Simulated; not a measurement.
HgTe: element substitutions

Start from HgTe in the zinc blende structure (space group F-43m, No. 216).

```yaml
crystal:
  lattice:
    - [0.00000, 3.32533, 3.32533]
    - [3.32533, 0.00000, 3.32533]
    - [3.32533, 3.32533, 0.00000]
  atoms:
    - { symbol: Te, position: [0.75000, 0.75000, 0.75000] }
    - { symbol: Hg, position: [0.00000, 0.00000, 0.00000] }
```

Each row replaces one element on all its sites; cell and atoms are relaxed.

Method: PBE/PAW, no SOC.

Candidates:
(a) Hg → Tl
(b) Hg → Si
(c) Hg → Cd

Base values:

The lattice parameter a is 12.568 bohr.

**Question.** Order them by lattice parameter a, highest first.

**Answer.** (a) Hg → Tl (13.606 bohr), (c) Hg → Cd (12.506 bohr), (b) Hg → Si (12.393 bohr)

Stability against distortions was not tested. As relaxed here, TlTe and SiTe are hypothetical phases, not in the database extracts checked. The final runs are not spin-polarised. An odd electron count without spin: TlTe.
